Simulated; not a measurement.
**RbBr, response to strain**

The reference is RbBr in the rock salt structure (space group Fm-3m, No. 225).

```xyz
2
Lattice="0.0000 3.5089 3.5089 3.5089 0.0000 3.5089 3.5089 3.5089 0.0000" Properties=species:S:1:pos:R:3 pbc="T T T"
Rb     0.0000     0.0000     0.0000
Br     3.5089     3.5089     3.5089
```

Cartesian axes are those of the cell as printed.

Strains are applied to the cell and any free atomic positions relax; under biaxial strain the out-of-plane vector relaxes too.

The values are results of PBE (PAW; 420 eV plane waves; without spin-orbit coupling), not measurements.

Candidates:
(a) biaxial strain +1.00 %, plane normal [001], relaxed out of plane
(b) biaxial strain +0.50 %, plane normal [001], relaxed out of plane
(c) biaxial strain +1.50 %, plane normal [001], relaxed out of plane
(d) biaxial strain +2.50 %, plane normal [001], relaxed out of plane

Base values:

- Band gap = 4.19 eV

Q: Order them by band gap, lowest first.

A: (d) biaxial strain +2.50 %, plane normal [001], relaxed out of plane (4.08 eV), (c) biaxial strain +1.50 %, plane normal [001], relaxed out of plane (4.12 eV), (a) biaxial strain +1.00 %, plane normal [001], relaxed out of plane (4.15 eV), (b) biaxial strain +0.50 %, plane normal [001], relaxed out of plane (4.17 eV)

No phonon test of stability was made.
